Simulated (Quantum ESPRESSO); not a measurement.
A self-consistent single point of MnS (Fm-3m, 4 atoms in the cell) with Quantum ESPRESSO

Method of the run: PBE, GBRV 1.5 ultrasoft (PBE) pseudopotentials (plane waves; Quantum ESPRESSO).

This input was run:

```fortran
&CONTROL
  calculation = 'scf',
  outdir = './work',
  pseudo_dir = './',
  verbosity = 'high',
  tprnfor = .true.,
  tstress = .true.,
/
&SYSTEM
  ibrav = 0,
  nat = 4,
  ntyp = 3,
  ecutwfc = 50,
  ecutrho = 400,
  occupations = 'smearing',
  smearing = 'fd',
  degauss = 0.00147,
  nspin = 2,
  starting_magnetization(1) = 0.333,
  starting_magnetization(2) = -0.333,
/
&ELECTRONS
  conv_thr = 1.0e-11,
  mixing_beta = 0.2,
/
ATOMIC_SPECIES
Mn1   54.9380  mn_pbe_v1.5.uspp.F.UPF
Mn2   54.9380  mn_pbe_v1.5.uspp.F.UPF
S     32.0600  s_pbe_v1.4.uspp.F.UPF
CELL_PARAMETERS {bohr}
   9.6217068594     4.8108534297     4.8108534297
   4.8108534297     9.6217068594     4.8108534297
   4.8108534297     4.8108534297     9.6217068594
ATOMIC_POSITIONS {bohr}
Mn1   0.0000000000    0.0000000000    0.0000000000
Mn2   9.6217068594    9.6217068594    9.6217068594
S     4.8108534297    4.8108534297    4.8108534297
S    14.4325602892   14.4325602892   14.4325602892
K_POINTS {automatic}
6 6 6  0 0 0
```

Log, with long lists cut:

```
     Message from routine setup:
     using ibrav=0 with symmetry is DISCOURAGED, use correct ibrav instead
     G-vector sticks info
     --------------------
     sticks:   dense  smooth     PW     G-vecs:    dense   smooth      PW
     Sum        2443    1229    385                60197    21423    3833

     bravais-lattice index     =            0
     lattice parameter (alat)  =      11.7841  a.u.
     unit-cell volume          =     445.3755 (a.u.)^3
     number of atoms/cell      =            4
     number of atomic types    =            3
     number of electrons       =        42.00
     number of Kohn-Sham states=           25
     kinetic-energy cutoff     =      50.0000  Ry
     charge density cutoff     =     400.0000  Ry
     scf convergence threshold =      1.0E-11
     mixing beta               =       0.2000
     number of iterations used =            8  plain     mixing
     Exchange-correlation=  SLA  PW   PBX  PBC
                           (   1   4   3   4   0   0   0)

     crystal axes: (cart. coord. in units of alat)
               a(1) = (   0.816497   0.408248   0.408248 )
               a(2) = (   0.408248   0.816497   0.408248 )
               a(3) = (   0.408248   0.408248   0.816497 )

     reciprocal axes: (cart. coord. in units 2 pi/alat)
               b(1) = (  1.837117 -0.612372 -0.612372 )
               b(2) = ( -0.612372  1.837117 -0.612372 )
               b(3) = ( -0.612372 -0.612372  1.837117 )

     ./mn_pbe_v1.5.uspp.F.UPF
     Pseudo is Ultrasoft + core correction, Zval = 15.0
     Using radial grid of  859 points,  6 beta functions with:
     Q(r) pseudized with  8 coefficients,  rinner =    0.950   0.950   0.950
                                                       0.950   0.950

     ./mn_pbe_v1.5.uspp.F.UPF
     Pseudo is Ultrasoft + core correction, Zval = 15.0
     Using radial grid of  859 points,  6 beta functions with:
   [... lines left out ...]
         2        Mn2    tau(   2) = (   0.8164966   0.8164966   0.8164966  )
         3        S      tau(   3) = (   0.4082483   0.4082483   0.4082483  )
         4        S      tau(   4) = (   1.2247449   1.2247449   1.2247449  )

   Crystallographic axes

     site n.     atom                  positions (cryst. coord.)
         1        Mn1    tau(   1) = (  0.0000000  0.0000000  0.0000000  )
         2        Mn2    tau(   2) = (  0.5000000  0.5000000  0.5000000  )
         3        S      tau(   3) = (  0.2500000  0.2500000  0.2500000  )
         4        S      tau(   4) = (  0.7500000  0.7500000  0.7500000  )

     number of k points=    32  Fermi-Dirac smearing, width (Ry)=  0.0015
                       cart. coord. in units 2pi/alat
        k(    1) = (   0.0000000   0.0000000   0.0000000), wk =   0.0046296
        k(    2) = (  -0.1020621  -0.1020621   0.3061862), wk =   0.0277778
        k(    3) = (  -0.2041241  -0.2041241   0.6123724), wk =   0.0277778
   [... 29 lines left out ...]

     Dense  grid:    60197 G-vectors     FFT dimensions: (  75,  75,  75)

     Smooth grid:    21423 G-vectors     FFT dimensions: (  54,  54,  54)

     Initial potential from superposition of free atoms

     starting charge      40.9998, renormalised to      42.0000
     Self-consistent Calculation

     iteration #  1     ecut=    50.00 Ry     beta= 0.20
     Davidson diagonalization with overlap

---- Real-time Memory Report at c_bands before calling an iterative solver
           267 MiB given to the printing process from OS
           153 MiB allocation reported by mallinfo(arena+hblkhd)
------------------
     ethr =  1.00E-02,  avg # of iterations =  4.0

     total energy              =    -470.67285696 Ry
     estimated scf accuracy    <       1.02899345 Ry

     total magnetization       =     0.00 Bohr mag/cell
     absolute magnetization    =     8.91 Bohr mag/cell

     iteration #  2     ecut=    50.00 Ry     beta= 0.20
     Davidson diagonalization with overlap

---- Real-time Memory Report at c_bands before calling an iterative solver
           361 MiB given to the printing process from OS
           186 MiB allocation reported by mallinfo(arena+hblkhd)
------------------
     ethr =  2.45E-03,  avg # of iterations =  2.0

     total energy              =    -470.67278492 Ry
   [... lines left out ...]
------------------
     ethr =  1.00E-13,  avg # of iterations =  5.0

     negative rho (up, down):  0.000E+00 8.897E-05

     total energy              =    -470.77830613 Ry
     estimated scf accuracy    <          3.7E-11 Ry

     total magnetization       =    -0.00 Bohr mag/cell
     absolute magnetization    =     8.74 Bohr mag/cell

     iteration # 22     ecut=    50.00 Ry     beta= 0.20
     Davidson diagonalization with overlap

---- Real-time Memory Report at c_bands before calling an iterative solver
           384 MiB given to the printing process from OS
           196 MiB allocation reported by mallinfo(arena+hblkhd)
------------------
     ethr =  1.00E-13,  avg # of iterations =  2.3

     negative rho (up, down):  0.000E+00 8.896E-05

     Magnetic moment per site  (integrated on atomic sphere of radius R)
     atom   1 (R=0.168)  charge= 13.1624  magn=  4.0580
     atom   2 (R=0.168)  charge= 13.1624  magn= -4.0580
     atom   3 (R=0.168)  charge=  4.5607  magn=  0.0000
     atom   4 (R=0.168)  charge=  4.5607  magn=  0.0000
     End of self-consistent calculation

 ------ SPIN UP ------------

          k = 0.0000 0.0000 0.0000 (  2713 PWs)   bands (ev):

   -70.4954 -65.7899 -39.2415 -39.2405 -39.2405 -34.6511 -34.6511 -34.6259
    -3.5614  -2.0569   4.1570   6.7234   6.7234   8.2571   8.2571   8.4468
     9.5044   9.5044   9.5114   9.6580   9.6580  12.1664  12.1664  12.2907
    13.8717

     occupation numbers
     1.0000   1.0000   1.0000   1.0000   1.0000   1.0000   1.0000   1.0000
     1.0000   1.0000   1.0000   1.0000   1.0000   1.0000   1.0000   1.0000
     1.0000   1.0000   1.0000   1.0000   1.0000   0.0000   0.0000   0.0000
     0.0000

          k =-0.1021-0.1021 0.3062 (  2667 PWs)   bands (ev):

   -70.4952 -65.7897 -39.2426 -39.2411 -39.2411 -34.6540 -34.6518 -34.6254
    -3.2876  -1.9901   4.5392   6.4486   6.7772   7.3957   7.9938   8.2425
     8.4086   9.0788   9.2083   9.9426  10.4525  12.0686  12.3690  12.4429
    13.0492

     occupation numbers
     1.0000   1.0000   1.0000   1.0000   1.0000   1.0000   1.0000   1.0000
     1.0000   1.0000   1.0000   1.0000   1.0000   1.0000   1.0000   1.0000
     1.0000   1.0000   1.0000   1.0000   1.0000   0.0000   0.0000   0.0000
     0.0000

   [... 30 blocks of this kind left out ...]

 ------ SPIN DOWN ----------

          k = 0.0000 0.0000 0.0000 (  2713 PWs)   bands (ev):

   -70.4954 -65.7899 -39.2414 -39.2405 -39.2405 -34.6511 -34.6511 -34.6259
    -3.5614  -2.0569   4.1570   6.7234   6.7234   8.2571   8.2571   8.4469
     9.5044   9.5044   9.5114   9.6580   9.6580  12.1664  12.1664  12.2907
    13.8717

     occupation numbers
     1.0000   1.0000   1.0000   1.0000   1.0000   1.0000   1.0000   1.0000
     1.0000   1.0000   1.0000   1.0000   1.0000   1.0000   1.0000   1.0000
     1.0000   1.0000   1.0000   1.0000   1.0000   0.0000   0.0000   0.0000
     0.0000

          k =-0.1021-0.1021 0.3062 (  2667 PWs)   bands (ev):

   -70.4952 -65.7897 -39.2426 -39.2411 -39.2411 -34.6540 -34.6518 -34.6254
    -3.2876  -1.9901   4.5392   6.4486   6.7772   7.3957   7.9938   8.2425
     8.4086   9.0788   9.2083   9.9426  10.4525  12.0686  12.3690  12.4429
    13.0492

   [... lines left out ...]
     the Fermi energy is    11.3179 ev
!    total energy              =    -470.77830613 Ry
   [... lines left out ...]

     The total energy is F=E-TS. E is the sum of the following terms:
     one-electron contribution =    -255.52440014 Ry
     hartree contribution      =     144.79192048 Ry
     xc contribution           =     -70.53359316 Ry
     ewald contribution        =    -289.51223332 Ry

     total magnetization       =     0.00 Bohr mag/cell
     absolute magnetization    =     8.74 Bohr mag/cell

     convergence has been achieved in  22 iterations

     negative rho (up, down):  0.000E+00 8.896E-05

     Forces acting on atoms (cartesian axes, Ry/au):

     atom    1 type  1   force =     0.00000000    0.00000000    0.00000000
     atom    2 type  2   force =     0.00000000   -0.00000000    0.00000000
     atom    3 type  3   force =     0.00000008    0.00000008    0.00000008
     atom    4 type  3   force =    -0.00000008   -0.00000008   -0.00000008

     Total force =     0.000000     Total SCF correction =     0.000000
     SCF correction compared to forces is large: reduce conv_thr to get better values

     negative rho (up, down):  0.000E+00 8.896E-05
          total   stress  (Ry/bohr**3)                   (kbar)     P=       19.16
   0.00013023  -0.00002015  -0.00002015           19.16       -2.96       -2.96
  -0.00002015   0.00013023  -0.00002015           -2.96       19.16       -2.96
  -0.00002015  -0.00002015   0.00013023           -2.96       -2.96       19.16

   JOB DONE.
```

The run converged in 22 iterations.

The starting cell has typed, rounded lattice constants, without a prior relaxation at this level. Its lattice was rescaled by a random factor within 2.5 % of one. The magnetic order is the one reached from the typed start; others were not searched systematically.

Cost on one core of a shared machine: roughly 4 min.
